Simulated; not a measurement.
**Ba: alloy series**

Take Ba in the bcc (W type) structure (space group Im-3m, No. 229; a = 5.021 Å) as the base.

The other end (x = 1) is Cs in the bcc (W type) structure (space group Im-3m, No. 229): 116.73 Å³/atom, gap zero.

Cs replaces a fraction x of Ba; each row is one arrangement (x, atoms in the cell, starting space group or random), fully relaxed.

Levels (PAW): PBE (420 eV, no SOC); PBEsol (420 eV, no spin-orbit coupling).

The base cell above is that of PBE; each level relaxes its own structures.

Notes on the quantities. mixing energy: to 0.01 eV only: unlike meshes or grids.

| case | mixing energy, PBE | mixing energy, PBEsol |
|---|---|---|
| x(Cs) = 0.25, 4 atoms, P4/mmm | +0.14 eV/atom | +0.14 eV/atom |
| x(Cs) = 0.5, 4 atoms, Cmme | +0.10 eV/atom | (withheld) |
| x(Cs) = 0.5, 2 atoms, Cmmm | +0.16 eV/atom | +0.16 eV/atom |
| x(Cs) = 0.75, 4 atoms, Fm-3m | +0.16 eV/atom | (withheld) |
| x(Cs) = 0.75, 4 atoms, Cmmm | +0.10 eV/atom | +0.11 eV/atom |

Task: What belongs in the blanks?

Result: 
- x(Cs) = 0.5, 4 atoms, Cmme, mixing energy, PBEsol: +0.11 eV/atom
- x(Cs) = 0.75, 4 atoms, Fm-3m, mixing energy, PBEsol: +0.16 eV/atom

The two levels differ by at most about 0.01 eV/atom. They put the cases in the same order.

These are small ordered cells, not random alloys; other orderings at the same x differ. No phonon test of stability was made. The base started in Cmcm and relaxed to Im-3m at this level. All final runs are without spin polarisation. An odd electron count without spin: Cs3Ba, CsBa and CsBa3.
